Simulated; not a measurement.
GeS2 (P4₂/nmc, No. 137, 6 atoms in the cell; start mp-1071032): smallest direct gap on the k points sampled by level of theory

No measured value is used here.

| level (code) | value (eV) |
|---|---|
| LDA | 1.02 |
| PBEsol | 1.14 |
| PBEsol+SOC | 1.12 |
| dielectric-dependent PBEsol hybrid | 2.19 |
| HSE06+SOC | 2.30 |

At these levels the smallest gap is indirect and lower: LDA 0.83, PBEsol 0.95, PBEsol+SOC 0.95, dielectric-dependent PBEsol hybrid 2.04, HSE06+SOC 2.18 eV. Computed values are for a static lattice. Spin–orbit coupling is included only where a level's name says +SOC; with heavier elements it mostly lowers gaps and can invert bands.  Values are at the PBE-D3(BJ) cell. Cutoffs and k meshes differ between the levels. The program's density-functional and Hartree–Fock values are scalar-relativistic unless marked +SOC, with PAW data made under PBE.

A start named mp-… is a Materials Project structure, which need not be a measured phase.

The program is a first-principles code.
